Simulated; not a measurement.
Worked calculations on one periodic cell of amorphous Si$_{34}$N$_{36}$: Si34N36, 70 atoms, volume 839.3 Å³, made by a melt-quench on the CHGNet potential and relaxed with DFT. N atoms were pushed apart under 1.9 Å during the dynamics, to hinder bonds among them. It is a model cell: composition and starting density were chosen by hand, and all elements were melted together. Cycles of charging were run to anneal it. These are PBE, scalar-relativistic without spin-orbit coupling (plane waves to 420 eV, PAW) values and carry that method's errors. Sampling: a 2×2×2 Γ-centred mesh; Fermi-Dirac width 0.02 eV; no spin polarisation. Its volume was relaxed, its shape was held as a cube, and it stands at a mean pressure of -0.1 GPa with stress components up to 5.6 GPa; the relaxation ran on the zone centre alone. Its density went from a set 2.98 to 2.89 g/cm³. The cell is small and was quenched far faster than a real film, so it is one sample of the glass.

Task: Count formal charges (Si +4, N -3). What does the count lead one to expect at the Fermi level, and what does the calculation give?

Result: 34 × (+4) + 36 × (-3) = +28. 28 electrons are left on cation states, in cation-cation bonds, defect levels or the conduction band. On this mesh the highest filled and lowest empty level lie 1.19 eV apart, which parts defect or band states and needn't be the band gap.
